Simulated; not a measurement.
A computed series for BeS: carrier doping

Consider BeS in the zinc blende structure (space group F-43m, No. 216; a = 4.869 Å).

Carriers are added at fixed cell with a uniform background; the Fermi–Dirac width is that of 300 K.

Level of theory: r2SCAN (PAW, spin-orbit coupling left out).

Notes on the quantities. Fermi level from band edge: Fermi level relative to the doped band's edge (positive inside the band; to 0.05 eV).

```tsv
change	Fermi level from band edge	gap between the host's bands
undoped	–	3.59 eV
electrons 5.0×10^20 cm⁻³	+0.25 eV	3.58 eV
electrons 7.0×10^20 cm⁻³	+0.30 eV	3.58 eV
electrons 1.5×10^21 cm⁻³	+0.50 eV	3.57 eV
electrons 2.0×10^22 cm⁻³	+2.05 eV	3.30 eV
holes 5.0×10^20 cm⁻³	+0.10 eV	3.60 eV
holes 7.0×10^20 cm⁻³	+0.10 eV	3.61 eV
holes 1.5×10^21 cm⁻³	+0.20 eV	3.64 eV
holes 2.0×10^22 cm⁻³	+0.95 eV	4.19 eV
```

Charged cell with a jellium background: band edges are those of the host's band count, energies are not comparable with the neutral cell, and many-body gap narrowing is missing. No phonon test of stability was made.
